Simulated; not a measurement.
Amorphous Si₂₄O₁₂C₁₂N₂₀H₈, 76 atoms at 2.30 g/cm³, one PBE-relaxed geometry, zone centre. Methods: PBE, scalar-relativistic without spin-orbit coupling; r2SCAN, scalar-relativistic without spin-orbit coupling; HSE06, scalar-relativistic without spin-orbit coupling. Plane waves to 420 eV (r2SCAN 500 eV); exact exchange is cut at the cell's faces. The higher rungs were started with moments on some atoms, which died out.

A CHGNet melt-quench gave the starting glass, which DFT then relaxed. O and N atoms were pushed apart under 1.9 Å during the dynamics, to hinder bonds among them. The hot cell started wider than the set density and was brought back towards it in steps. It is the lowest in DFT energy of 2 quenches. It is a model cell: composition and starting density were chosen by hand, and all elements were melted together. No dispersion term was used. Its density started from a set value of 2.30 and ended at 2.30 g/cm³. The quench (nominally 710 K/ps over its main leg) was far faster than any real one, so the model tends to hold more defects than a real film. Values belong to this one cell and scatter from quench to quench. The volume was held where the preparation left it and the shape relaxed, at a PBE pressure of -0.5 GPa (tension). Stress components on the final sampling reach 0.6 GPa. On a 2×2×2 Γ-centred mesh force components of up to 0.17 eV/Å stay, since the relaxation ran on the zone centre alone.

The relaxation ran on the zone centre alone. At PBE the gap is 0.77 eV on a 2×2×2 Γ-centred mesh, and the spacing at the zone centre alone 0.77 eV.

Task: What zone-centre spacing does r2SCAN give, roughly?

Result: 0.91 eV (+0.13 eV against PBE).

Task: What zone-centre spacing does HSE06 give, roughly?

Result: 1.52 eV (+0.74 eV against PBE).

The highest filled and the lowest empty state spread over these numbers of atoms (participation numbers): PBE: 7.3 and 15.9; r2SCAN: 7.3 and 13.7; HSE06: 7.3 and 12.9.
